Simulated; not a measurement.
By hand: formation energy of LiC6 (Cmmm) from the elements

Subject: the formation energy of LiC6 (Cmmm) from the elements. Reaction: Li (bcc) + 6 C (graphite) → LiC6 (Cmmm). A negative value means that the right-hand side lies lower. The value is per atom of the solid.

LiC6 (Cmmm), 7 atoms in the cell; this is a hypothetical structure built by hand, with Li in rows 2.50 Å apart along a. It isn't the known LiC6 (P6/mmm), where Li atoms sit farther apart, so the value below doesn't tell whether real LiC6 is stable. Conventional cell: a = 2.5001 Å, b = 12.9432 Å, c = 3.5100 Å, α = 90.00°, β = 90.00°, γ = 90.00°.

The program with PAW potentials; structures come from PBE+D3(BJ) relaxations, nuclei static, no net charge. The program runs with its default PAW set. Other levels take these structures. The lattices are those relaxed with PBE+D3(BJ), so at other levels the solids can be strained. A dispersion term (D3(BJ), or D4 for r2SCAN) was computed beside these levels and is taken off wherever the name lacks it.

Total energies of the cells in eV, at zero smearing width. They compare only within one column; the weights balance every element.

| cell | atoms | weight | PBE |
|---|---|---|---|
| LiC6 (Cmmm) | 7 | +1 | -1710.06241 |
| Li (bcc) | 1 | −1 | -204.67771 |
| C (graphite) | 4 | −3/2 | -1003.71719 |

PBE: (-1710.06241) − (-204.67771) − 3/2 × (-1003.71719) = 0.191 eV; dividing by 7 atoms gives 0.03 eV/atom.

What follows from the PBE value: A formula unit of LiC6 has 7 atoms, so it forms with 0.0273 × 7 = 0.191 eV, or 18.4 kJ/mol at 96.485 kJ/mol per eV.
